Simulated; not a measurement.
A computed series for hypothetical rock salt GaAs: response to strain

The reference is GaAs in the rock salt structure (space group Fm-3m, No. 225; a = 5.330 Å; a hypothetical phase, not in the database extracts checked). Axes: x, y, z lie along the cube axes.

Strains are applied to the cell and any free atomic positions relax; under biaxial strain the out-of-plane vector relaxes too.

Level of theory: r2SCAN, without spin-orbit coupling.

Notes on the quantities. pressure: mean of the normal stresses, compression positive; energy relative to the base: free energy F.

| change | pressure | energy relative to the base | shortest interatomic distance |
|---|---|---|---|
| base | 0.0 GPa | 0 meV/atom | 5.036 bohr |
| biaxial strain −4.94 %, plane normal [001], relaxed out of plane | 7.5 GPa | +58 meV/atom | 4.787 bohr |
| biaxial strain +2.53 %, plane normal [001], relaxed out of plane | -2.6 GPa | +12 meV/atom | 4.968 bohr |
| biaxial strain −3.51 %, plane normal [111], relaxed out of plane | 2.8 GPa | +15 meV/atom | 4.989 bohr |
| biaxial strain +1.56 %, plane normal [111], relaxed out of plane | -0.9 GPa | +2.1 meV/atom | 5.056 bohr |
| isotropic strain +0.66 % | -1.5 GPa | +1.9 meV/atom | 5.069 bohr |
| isotropic strain +1.16 % | -2.6 GPa | +5.6 meV/atom | 5.094 bohr |
| uniaxial strain ε_xx = +1.10 % | -0.9 GPa | +1.0 meV/atom | 5.036 bohr |
| uniaxial strain ε_yy = −4.49 % | 4.5 GPa | +22 meV/atom | 4.810 bohr |
| tensor shear ε_xy = −0.32 % | 0.0 GPa | 0.0 meV/atom | 5.036 bohr |

Without a gap, meshes like the base's 15×15×15 leave anisotropic stresses uncertain by several tenths of a GPa, and small strain energies with them. Stability against distortions was not tested. All final runs are without spin polarisation.
